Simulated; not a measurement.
FeSi2: uniaxial strain ε_yy = +0.67 %

The reference is FeSi₂ (space group P4/mmm, No. 123; a = 2.677 Å, c = 5.106 Å; not spin-polarised; relaxed with 0.1 eV smearing). Axes: x, y, z lie along a, b, c of the conventional cell.

Modification: the cell is stretched by 0.67 % along y with no lateral relaxation; the atoms relax in the strained cell.

Computed with PBEsol (plane waves to 420 eV, PAW, scalar-relativistic without spin-orbit coupling). Settings: 21×21×11 k-points, 0.1 eV Fermi–Dirac smearing.

```csv
quantity,base,changed,shift
volume per atom,12.20 Å³,12.28 Å³,+0.08 Å³
space group,P4/mmm (No. 123),Pmmm (No. 47),–
shortest interatomic distance,2.331 Å,2.334 Å,+0.003 Å
energy relative to the base (free energy F),0 meV/atom,+0.6 meV/atom,+0.6 meV/atom
band gap,zero,zero,–
"stress (xx, yy, zz, yz, xz, xy; compression positive)",–,"(-0.6, -2.3, -0.7, 0.0, 0.0, 0.0) GPa",–
```

Final structure:

```
CELL_PARAMETERS angstrom
      2.67739     0.00000     0.00000
      0.00000     2.69533     0.00000
      0.00000     0.00000     5.10624
ATOMIC_POSITIONS crystal
  Fe 0.00000 0.00000 0.00000
  Si 0.50000 0.50000 0.72853
  Si 0.50000 0.50000 0.27147
```

No phonon test of stability was made. Starting moments died away, wholly or in part, for the base; another magnetic solution may exist. All final runs are without spin polarisation.

The program is an electronic-structure code.
